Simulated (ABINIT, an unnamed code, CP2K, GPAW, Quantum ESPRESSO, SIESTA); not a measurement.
# Cs (Fm-3m, 1 atom in the cell) computed with different codes at matched settings

Self-consistent single point.

```yaml
crystal:
  lattice:
    - [0.00000, 3.94834, 3.94834]
    - [3.94834, 0.00000, 3.94834]
    - [3.94834, 3.94834, 0.00000]
  atoms:
    - { symbol: Cs, position: [0.00000, 0.00000, 0.00000] }
```

All programs got the same cell, k-point mesh and kind of occupations (in the unnamed code's words: kpoints.mp_grid.grid = 10 10 10; scf.occupations.method = gaussian; scf.occupations.width = 0.272 eV); potentials, basis and cutoffs are each program's usual ones.

| code | model | pressure (GPa) | k-points | cutoff |
|---|---|---|---|---|
| CP2K | PBE, GPW, DZVP-MOLOPT-SR-GTH basis, GTH-PBE potentials (GTH_POTENTIALS) | 0.01 | 504 | grid 500 Ry |
| unnamed code | PBE, PAW files | -0.08 | 47 | default |
| Quantum ESPRESSO | PBE, PSlibrary PAW (PBE) pseudopotentials | -0.09 | 47 | 40 Ry |
| GPAW | PBE, GPAW PAW datasets PBE (gpaw-data 1.0.1) | -0.08 | 47 | 600 eV |
| ABINIT | PBE, norm-conserving pseudopotentials (PseudoDojo nc-sr-05 PBE standard) | -0.09 | 47 | 680 eV |
| SIESTA | GGA PBE, numerical atomic orbitals DZP, PseudoDojo PBE standard norm-conserving potentials (rewritten from UPF to PSML) | 0.00 | 560 | grid 300 Ry |

The spread over the programs that give each value: pressure within 0.10 GPa.

The starting cell comes from a database of computed structures (which also holds hypothetical and non-ambient phases and stackings), without a prior relaxation at this level.

Problem. Why do the programs differ, and what cannot be compared?

Solution. Differences of this kind can come from the potentials, where these differ, and from what each basis and cutoff leave unconverged. The zero of total energies and Fermi levels follows the potentials and each program's conventions, so they are not compared here. CP2K and SIESTA use small atom-centred bases, whose incompleteness enters pressures, forces and empty levels differently from a plane-wave cutoff. The unnamed code's pressure is given at a fixed set of plane waves, as the other plane-wave codes print theirs. The programs reduce the same mesh by symmetry to different extents, which changes the work and not the result.

Left out of this page: Elk and FLEUR (not drawn, or without a comparable value).

The unnamed code is a program for electronic structure.

Keys are those of the unnamed code.
